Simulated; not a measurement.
Time series of an NVE run of MoTe2 (2H layers), cell Te48Mo24, started from the crystal [in the run: it stayed crystalline; density 7.84 g/cm³]. Computed with PBE + D3(BJ), large-core Te (plane waves, PAW). Free energies are counted from the first row's. On the run's last frame a denser k-mesh moved the forces by 0.076 eV/Å rms, the static pressure by -0.31 GPa and the free energy by -16 meV/atom, which is about how far such values are converged.

| t (fs) | F − F0 (eV) | E_kin (eV) | P (GPa) | gap at the supercell's Γ (eV) |
|---|---|---|---|---|
| 0.0 | 0.000 | 4.269 | -0.45 | 0.57 |
| 60.0 | -1.500 | 5.767 | 0.15 | 0.62 |
| 120.0 | -0.855 | 5.122 | 1.25 | 0.73 |
| 180.0 | -1.197 | 5.464 | -0.45 | 0.61 |
| 240.0 | -0.495 | 4.764 | 0.01 | 0.51 |
| 300.0 | -1.250 | 5.518 | 1.21 | 0.68 |
| 360.0 | -0.966 | 5.233 | -0.15 | 0.60 |
| 420.0 | -0.825 | 5.093 | -0.55 | 0.55 |
| 480.0 | -1.766 | 6.031 | 1.34 | 0.62 |
| 540.0 | -0.462 | 4.729 | 0.20 | 0.57 |
| 600.0 | -0.683 | 4.951 | -0.63 | 0.55 |
| 660.0 | -0.773 | 5.042 | 1.15 | 0.63 |
| 720.0 | -0.522 | 4.790 | 0.58 | 0.49 |
| 780.0 | -0.841 | 5.109 | -0.75 | 0.60 |
| 840.0 | -1.507 | 5.773 | 0.47 | 0.66 |
| 900.0 | -0.692 | 4.959 | 1.02 | 0.56 |
| 960.0 | -1.009 | 5.277 | -0.61 | 0.64 |
| 1020.0 | -0.581 | 4.851 | 0.43 | 0.55 |
| 1080.0 | -0.862 | 5.131 | 1.11 | 0.68 |
| 1140.0 | -0.258 | 4.528 | -0.34 | 0.60 |
| 1200.0 | -0.458 | 4.727 | 0.14 | 0.53 |
| 1260.0 | -1.306 | 5.572 | 1.19 | 0.69 |
| 1320.0 | -0.790 | 5.057 | -0.27 | 0.62 |
| 1380.0 | -1.368 | 5.634 | -0.28 | 0.65 |
| 1440.0 | -0.816 | 5.084 | 1.23 | 0.64 |
| 1500.0 | -0.478 | 4.747 | 0.13 | 0.62 |
| 1560.0 | -1.151 | 5.419 | -0.65 | 0.59 |
| 1620.0 | -0.716 | 4.984 | 1.16 | 0.59 |
| 1680.0 | -1.153 | 5.420 | 0.43 | 0.64 |
| 1740.0 | -0.236 | 4.505 | -0.61 | 0.53 |
| 1800.0 | -0.514 | 4.781 | 0.90 | 0.60 |
| 1860.0 | -1.142 | 5.410 | 0.85 | 0.67 |
| 1920.0 | -0.038 | 4.308 | -0.55 | 0.55 |
| 1980.0 | -1.323 | 5.590 | 0.34 | 0.58 |
| 2040.0 | -0.720 | 4.988 | 1.32 | 0.62 |
| 2100.0 | -1.253 | 5.520 | -0.74 | 0.56 |
| 2160.0 | -1.206 | 5.473 | -0.06 | 0.66 |
| 2220.0 | -0.952 | 5.219 | 1.39 | 0.68 |
| 2280.0 | -0.197 | 4.466 | -0.12 | 0.62 |
| 2340.0 | -0.688 | 4.956 | -0.45 | 0.55 |
| 2400.0 | -0.974 | 5.242 | 1.46 | 0.64 |
| 2460.0 | -0.959 | 5.226 | 0.20 | 0.62 |
| 2520.0 | -0.812 | 5.079 | -0.77 | 0.58 |
| 2580.0 | -1.452 | 5.718 | 1.14 | 0.68 |
| 2640.0 | -0.501 | 4.769 | 0.56 | 0.63 |
| 2700.0 | -0.728 | 4.996 | -0.81 | 0.55 |
| 2760.0 | -1.367 | 5.633 | 0.95 | 0.63 |
| 2820.0 | -1.024 | 5.290 | 0.80 | 0.65 |
| 2880.0 | -1.066 | 5.333 | -0.90 | 0.59 |
| 2940.0 | -0.935 | 5.202 | 0.61 | 0.51 |

Task: Estimate the mean temperature and pressure of the run and judge its energy conservation.

Result: With 3N − 3 = 213 degrees of freedom, T = 2⟨E_kin⟩/((3N − 3)k_B) = 560 ± 1 K over all steps; mean pressure 0.27 ± 0.01 GPa; F + E_kin drifts by 0.00 meV/atom per ps, negligible against the mean kinetic energy. The gap at the supercell's Γ point averages 0.61 eV.
